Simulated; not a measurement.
Step 3 of the relaxation of H interstitial in zinc-blende BN, charge −1: positions (Å) and forces (eV/Å). These are PBE, PAW (plane waves to 420 eV) values and carry that method's errors. 2×2×2 shifted k-points, no spin polarisation. The relaxation began from the geometry relaxed at the charge before, with small random moves. Other starts of this defect can end lower.

```
65
Lattice="7.2497 0.0000 0.0000 0.0000 0.0000 -7.2497 0.0000 7.2497 0.0000" Properties=species:S:1:pos:R:3:forces:R:3 pbc="T T T"
B     -0.0481    -0.0012     0.0084   -0.0424    0.0632    0.0053
B     -0.0214     1.8204    -1.8147    0.1193    0.1229   -0.0845
B      1.7355     1.7799     0.0462    0.1205   -0.0008   -0.0895
B      1.7463    -0.0391    -1.7810   -0.0933    0.1960    0.3499
N      0.8843     2.7152    -0.9048   -0.0693   -0.0755    0.0903
N      0.8877     0.9109    -2.7038   -0.0475   -0.0299   -0.0462
N      2.5137     0.7405    -0.7268   -0.3608   -0.3130    0.1267
N      2.6808     2.7892    -2.7777    0.0032   -0.0312   -0.1184
B     -0.0254     3.6287    -0.0047   -0.0730    0.0544   -0.0446
B     -0.0328     5.4372    -1.8132   -0.1009    0.0643    0.1103
B      1.7695     5.4298     0.0097    0.1180   -0.0696   -0.0192
B      1.7841     3.6227    -1.8266    0.1438    0.0665    0.1356
N      0.8406     6.3185    -0.8950    0.0264   -0.0894   -0.1709
N      0.8827     4.5422    -2.7179   -0.1260    0.0021   -0.0982
N      2.6905     4.5346    -0.9089   -0.0993    0.0114    0.0365
N      2.6850     6.3610    -2.7031    0.0680   -0.0573   -0.1688
B     -0.0247     0.0137    -3.6181   -0.0242    0.0152   -0.1242
B     -0.0343     1.8204    -5.4319   -0.0475   -0.0655    0.0516
B      1.7915     1.8321    -3.6130   -0.0813   -0.0343   -0.0967
B      1.7792    -0.0049    -5.4184   -0.1220    0.1469    0.0453
N      0.8791     2.7284    -4.5329    0.0779   -0.0351   -0.0423
N      0.8411     0.9065    -6.3060   -0.0359   -0.0368   -0.0058
N      2.6888     0.9162    -4.5243    0.1237    0.0520   -0.0897
N      2.6838     2.7135    -6.3505    0.0609    0.0739   -0.0525
B     -0.0168     3.6285    -3.6253    0.0665    0.0982    0.0411
B     -0.0336     5.4400    -5.4336   -0.0026    0.0445   -0.0051
B      1.7844     5.4490    -3.6236    0.1607   -0.0644    0.0355
B      1.7931     3.6304    -5.4358   -0.1072    0.0253   -0.0406
N      0.8746     6.3477    -4.5221   -0.0634    0.0033    0.0298
N      0.8732     4.5305    -6.3397    0.0048   -0.0535    0.0163
N      2.6946     4.5541    -4.5446   -0.0205    0.0197   -0.0268
N      2.6810     6.3189    -6.3081    0.0387   -0.0857   -0.0344
B      3.5563    -0.0314     0.0398   -0.0106    0.0137    0.0172
B      3.9001     2.1259    -2.1268   -0.0527    0.0787    0.1843
B      5.3953     1.8378    -0.0084    0.0831   -0.2376   -0.0434
B      5.3945     0.0141    -1.8233    0.1425    0.0613    0.0211
N      4.5563     2.7839    -0.9052    0.1357    0.1480   -0.0145
N      4.5645     0.9135    -2.7781   -0.0787   -0.1004   -0.1384
N      6.3098     0.9176    -0.9112   -0.0937   -0.0559    0.1368
N      6.3499     2.7327    -2.7281   -0.0027   -0.0024    0.0048
B      3.6057     3.6258    -0.0107   -0.1077   -0.0347    0.0341
B      3.5974     5.4545    -1.8157    0.0396    0.0977   -0.0417
B      5.4015     5.4484    -0.0057    0.0848   -0.0129   -0.0368
B      5.4168     3.6406    -1.8306   -0.2512   -0.2011   -0.0651
N      4.4882     6.3609    -0.9042   -0.0284   -0.0358    0.0334
N      4.5082     4.5773    -2.7241    0.0728   -0.0412   -0.0181
N      6.3258     4.5525    -0.9131    0.1184    0.0409    0.0966
N      6.3184     6.3574    -2.7200   -0.0077   -0.0507    0.0543
B      3.6081     0.0195    -3.6197   -0.0760   -0.0640    0.1017
B      3.6042     1.8298    -5.4561   -0.1238   -0.1406    0.1587
B      5.4211     1.8320    -3.6387   -0.2083    0.1589    0.2407
B      5.4035     0.0110    -5.4422    0.0398    0.0604    0.0805
N      4.5100     2.7311    -4.5684    0.0323    0.0542   -0.0278
N      4.4898     0.9091    -6.3521    0.0078    0.0926   -0.0461
N      6.3286     0.9193    -4.5450    0.0857   -0.1013   -0.0757
N      6.3158     2.7258    -6.3490    0.0304    0.0819    0.0021
B      3.6169     3.6321    -3.6224    0.0721   -0.0459    0.0339
B      3.5934     5.4384    -5.4331   -0.0284    0.0155    0.0953
B      5.4070     5.4619    -3.6207   -0.0413    0.0080   -0.0905
B      5.4041     3.6290    -5.4538    0.0470    0.1029    0.0123
N      4.5003     6.3575    -4.5332    0.0579   -0.0459   -0.0614
N      4.5006     4.5435    -6.3495    0.0133   -0.0552    0.0060
N      6.3149     4.5414    -4.5327   -0.0363   -0.0475    0.0033
N      6.3035     6.3483    -6.3405   -0.0029   -0.0337   -0.0140
H      3.1415     1.4112    -1.3877    0.4722    0.2740   -0.3596
```

The cell's energy here lies 0.18 eV above the relaxed end, reached after 11 steps.
